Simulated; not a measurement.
Worked example: self-consistent single point of As2Ru (Pnnm, 6 atoms in the cell) in the unnamed code

Level of theory: LDA (PW92), PAW files made with PBE (plane waves; the unnamed code).

The input file:

Unnamed-code input:
```yaml
crystal:
  lattice:
    - [5.43556000, 0.00000000, 0.00000000]
    - [0.00000000, 6.20595000, 0.00000000]
    - [0.00000000, 0.00000000, 3.00115000]
  atoms:
    - { symbol: As, position: [0.32922000, 0.86635000, 0.50000000] }
    - { symbol: As, position: [0.67078000, 0.13365000, 0.50000000] }
    - { symbol: As, position: [0.82922000, 0.63365000, 0.00000000] }
    - { symbol: As, position: [0.17078000, 0.36635000, 0.00000000] }
    - { symbol: Ru, position: [0.50000000, 0.50000000, 0.50000000] }
    - { symbol: Ru, position: [0.00000000, 0.00000000, 0.00000000] }
basis:
  ecutwfc: 420.0 eV
kpoints:
  mp_grid:
    grid: [3, 3, 6]
hamiltonian:
  xc: lda
  pseudopotentials:
    paw: { folder: ./paw }
    kind: paw
scf:
  occupations:
    method: fermi_dirac
    width: 0.01 eV
output:
  forces: true
  eigenvalues: true
  stress: true
```

The program printed (abridged):

```
WARN dft: RAYON_NUM_THREADS=1 ignored (pool sized by the plan → 1); use --threads N
Pseudopotentials: kind: paw
Pseudopotential: As, paw, valence charge 15
Pseudopotential: Ru, paw, valence charge 16
Crystal: 6 atoms, lattice volume = 101.237 Å³
Basis set: ecut = 420 eV, 1973 PW (Γ)
Bands: 56, of which v1, the nominal top of the filled ones, is band 46 counted from 1 (45 counted from 0)
Symmetry: 8 space group operations
Space group: Pnnm (ITA 58), of the structure as read, at distance tolerance 4.7e-5 Å
k-points: 16 of 54
PAW frozen core: As, regenerated for the run's functional, and the local potential with it
PAW frozen core: Ru, regenerated for the run's functional, and the local potential with it
Initial density: superposition of atomic densities (chi_scale 0.1, normalization cell, long waves kept (reshape's long-wave potential 0.00 eV rms))
Initial wavefunctions: pseudopotential atomic-orbital guess
Eigensolver: davidson
Functional: x = slater, c = lda
SCF iter   1: F=—  HF=-30615.176671 eV  |F-HF|=—  |Δ(HF+E_count)|=         —  Δρ=7.72e-2  dr2=5.71e0  ethr=3.10e-3  ⟨swp⟩=6.1  Hψ=3049  notcnv=0
all-band conjugate gradients solve this SCF's bands
preconditioner: auto → Resta (q_TF=auto, 2.685 Å⁻¹)
SCF iter   2: F=—  HF=-30614.150111 eV  |F-HF|=—  |Δ(HF+E_count)|=    1.03e0  Δρ=3.79e-2  dr2=1.22e0  ethr=3.10e-3  ⟨swp⟩=2.0  Hψ=1247  notcnv=0  defer=43
SCF iter   3: F=—  HF=-30613.858276 eV  |F-HF|=—  |Δ(HF+E_count)|=   2.92e-1  Δρ=5.21e-3  dr2=2.45e-2  ethr=1.33e-3  ⟨swp⟩=2.0  Hψ=1166  notcnv=0  defer=43
SCF iter   4: F=—  HF=-30613.854476 eV  |F-HF|=—  |Δ(HF+E_count)|=   3.80e-3  Δρ=9.72e-4  dr2=1.13e-3  ethr=2.66e-5  ⟨swp⟩=2.2  Hψ=1337  notcnv=0  defer=43
SCF iter   5: F=—  HF=-30613.854355 eV  |F-HF|=—  |Δ(HF+E_count)|=   1.22e-4  Δρ=2.53e-4  dr2=6.22e-5  ethr=1.23e-6  ⟨swp⟩=2.0  Hψ=1656  notcnv=0  defer=43
SCF iter   6: F=—  HF=-30613.854292 eV  |F-HF|=—  |Δ(HF+E_count)|=   6.31e-5  Δρ=1.13e-4  dr2=1.26e-5  ethr=6.76e-8  ⟨swp⟩=2.0  Hψ=1502  notcnv=0  defer=43
SCF iter   7: F=—  HF=-30613.854288 eV  |F-HF|=—  |Δ(HF+E_count)|=   3.92e-6  Δρ=3.22e-5  dr2=8.01e-7  ethr=1.37e-8  ⟨swp⟩=2.0  Hψ=1460  notcnv=0  defer=43
SCF iter   8: F=-30613.854288 eV  HF=-30613.854288 eV  |F-HF|=1.61e-8  |Δ(HF+E_count)|=   6.82e-8  Δρ=6.90e-6  dr2=4.48e-8  ethr=1.09e-10  ⟨swp⟩=10.7  Hψ=4289  notcnv=0
SCF 1 converged in 8 iterations: F = -30613.854288 eV  dr2 = 4.48e-8
SCF converged after 8 iterations
Free energy (F): -30613.854288 eV
Harris-Foulkes:  -30613.854288 eV  (|F-HF|=1.61e-8)
Internal energy: -30613.854288 eV  (E = F + TS)
E sigma→0 (E₀):  -30613.854288 eV
Fermi energy:    14.329830 eV
--- Per-component energies (eV) ---
  E_band       = -1073.143243
  E_kinetic    = 1318.172003
  E_local      = -10081.239074  (includes V_loc(G=0)·N_el)
  E_nonlocal   = -716.382047
  E_hartree    = 5097.251527
  E_xc         = -621.724749
  E_vxc        = -728.714517  (∫ρ·V_xc dr)
  E_paw        = -14497.812437  (= ΣΔE_a)
  E_vpaw       = -1059.476197  (= ΣTr[D̂ρ^β])
  E_aug_tail   = 0.001035  (compensation charges beyond the density's cutoff)
  E_ewald      = -11121.564830
  E_core_change = 9.444285  (= ΣΔE_core)
  E_smearing   = -0.000000  (= −TS)
  E_closure    = -0.000000  (closes the sum)
  Σ components = -30613.854288   (vs F -30613.854288, Δ=0.00e0)
--- Forces (eV/Å), atoms counted from 1 ---
  atom   1  As    -0.12388137    -0.12866065     0.00000000
  atom   2  As     0.12388137     0.12866065     0.00000000
  atom   3  As    -0.12388137     0.12866065     0.00000000
  atom   4  As     0.12388137    -0.12866065     0.00000000
  atom   5  Ru     0.00000000     0.00000000     0.00000000
  atom   6  Ru     0.00000000    -0.00000000     0.00000000
  max |Σ_I F_I| component: 2.78e-17 eV/Å
--- Stress (GPa, compression-positive) ---
       -5.828700       0.000000       0.000000
        0.000000      -6.663119       0.000000
        0.000000       0.000000      -5.975451
  P = ⅓ Tr σ = -6.1558 GPa (-61.558 kbar)
  The stress holds the Pulay correction. Without it, at fixed plane waves, as pw.x and ABINIT print it: P = -6.2658 GPa
--- Band table (eV; the first three rows and the last of 16) ---
  k-point 0: bands = ["-57.8975", "-57.8973", "-28.0835", "-28.0834", "-28.0065", "-28.0055", "-27.8026", "-27.8025", "-21.4371", "-21.4351", "-21.3957", "-21.3914", "-21.3775", "-21.3768", "-21.3658", "-21.3627", "-21.3220", "-21.3193", "-21.3143", [...]
  k-point 1: bands = ["-57.8938", "-57.8936", "-28.0782", "-28.0781", "-28.0556", "-28.0547", "-27.7980", "-27.7979", "-21.4306", "-21.4288", "-21.3987", "-21.3949", "-21.3691", "-21.3685", "-21.3664", "-21.3641", "-21.3226", "-21.3208", "-21.3179", [...]
  k-point 2: bands = ["-57.8863", "-57.8862", "-28.1527", "-28.1521", "-28.0676", "-28.0676", "-27.7887", "-27.7886", "-21.4181", "-21.4171", "-21.4041", "-21.4020", "-21.3679", "-21.3669", "-21.3524", "-21.3519", "-21.3247", "-21.3244", "-21.3232", [...]
  k-point 15: bands = ["-57.8825", "-57.8825", "-28.2006", "-28.2006", "-28.0623", "-28.0623", "-27.7841", "-27.7840", "-21.4122", "-21.4120", "-21.4039", "-21.4037", "-21.3717", "-21.3717", "-21.3445", "-21.3444", "-21.3301", "-21.3297", [...]
```

The run converged in 8 iterations.

The starting cell comes from a database of computed structures (which also holds hypothetical and non-ambient phases and stackings), without a prior relaxation at this level. With a pressure of about -6 GPa the cell is away from its equilibrium volume at this level. The unnamed code's pressure includes its estimate of the finite-basis (Pulay) stress.
